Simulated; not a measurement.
A 49-atom cell of O interstitial in hcp Ti, charge 0, off equilibrium (a step of a relaxation). Computed with PBE, PAW (plane waves to 420 eV). 4×4×4 shifted k-points, no spin polarisation. The relaxation began from host sites. No random moves were made, so the site's symmetry is held. Other starts of this defect can end lower.

```
49
Lattice="8.816 0.000 0.000 0.000 10.180 0.000 0.000 0.000 9.303" Properties=species:S:1:pos:R:3 pbc="T T T"
Ti    -0.026     1.721     1.193
Ti    -0.002     3.404     3.491
Ti     1.447     0.862     3.490
Ti     1.476     4.243     1.169
Ti    -0.012     1.710     5.810
Ti    -0.006     3.397     8.133
Ti     1.476     0.844     8.101
Ti     1.464     4.245     5.809
Ti    -0.006     6.783     1.170
Ti    -0.012     8.470     3.493
Ti     1.464     5.935     3.494
Ti     1.476     9.336     1.202
Ti    -0.002     6.776     5.812
Ti    -0.026     8.458     8.110
Ti     1.476     5.936     8.134
Ti     1.447     9.318     5.813
Ti     2.939     1.689     1.202
Ti     2.939     3.411     3.490
Ti     4.430     0.862     3.490
Ti     4.401     4.243     1.169
Ti     2.939     1.724     5.813
Ti     2.939     3.428     8.109
Ti     4.401     0.844     8.101
Ti     4.413     4.245     5.809
Ti     2.939     6.752     1.194
Ti     2.939     8.455     3.490
Ti     4.413     5.935     3.494
Ti     4.401     9.336     1.202
Ti     2.939     6.769     5.813
Ti     2.939     8.491     8.101
Ti     4.401     5.936     8.134
Ti     4.430     9.318     5.813
Ti     5.903     1.721     1.193
Ti     5.879     3.404     3.491
Ti     7.347     0.842     3.496
Ti     7.347     4.250     1.168
Ti     5.889     1.710     5.810
Ti     5.883     3.397     8.133
Ti     7.347     0.864     8.133
Ti     7.347     4.242     5.812
Ti     5.883     6.783     1.170
Ti     5.889     8.470     3.493
Ti     7.347     5.938     3.491
Ti     7.347     9.315     1.170
Ti     5.879     6.776     5.812
Ti     5.903     8.458     8.110
Ti     7.347     5.929     8.135
Ti     7.347     9.338     5.807
O      2.939     0.000     0.000
```

Problem. Which atoms (counted from 1) feel the largest forces, and how much energy is released by the end of this relaxation?

Solution. 
```tsv
atom	Fx	Fy	Fz	size (eV/Å)
Ti7	-0.18	0.10	-0.07	0.22
Ti12	-0.18	-0.10	0.07	0.22
Ti28	0.18	-0.10	0.07	0.22
Ti23	0.18	0.10	-0.07	0.22
```
Relaxation lowers the energy by 0.025 eV.
